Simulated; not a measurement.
Structures of equal composition on the (111) surface of fcc Au: a pseudomorphic layer of Mn in the host's stacking; a pseudomorphic layer of Mn in the other hollow. The slabs share one bottom face, and each structure is named by its start. These are constructed structures in small cells; real faces may alloy, dewet or reconstruct in larger ones, and not all known structures of the face are among them. Slabs of six Au planes, about 12 Å thick without the Mn layer, Fermi-Dirac smearing of 0.1 eV. Bottom of the slabs: a bare face, its two planes held. Relaxed from the named starts with such symmetry as they have, on meshes of like density; energies extrapolated to zero smearing; no spin-orbit coupling, no U. Both ran spin-polarised in 1x1 cells, which hold the Mn layer ferromagnetic; antiferromagnetic orders, which need larger cells, weren't tried and could change the order of the two.

The numbers are results of PBE (plane waves to 420 eV, PAW), not measurements.

Put the candidates in order of energy per 1x1 cell, lowest first, for PBE.

a pseudomorphic layer of Mn in the host's stacking (0.000 eV [spin, 4.1 μB a cell]), a pseudomorphic layer of Mn in the other hollow (0.023 eV [spin, 4.1 μB a cell])
